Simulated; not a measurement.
We consider 1T (CdI2-type) MgBr2, described by PBE-D3(BJ) (plane waves, PAW).

Run with plane-wave cutoff 500 eV, scalar-relativistic PAW data made under PBE.

Computed at the level's own relaxed cell.

**Question.** Predict the equilibrium volume per atom, lattice constant a and c axis length.

**Answer.** 
- equilibrium volume per atom: 26.44 Å³/atom
- lattice constant a: 3.820 Å
- c axis length: 6.277 Å

Static lattice: no zero-point or thermal effects.
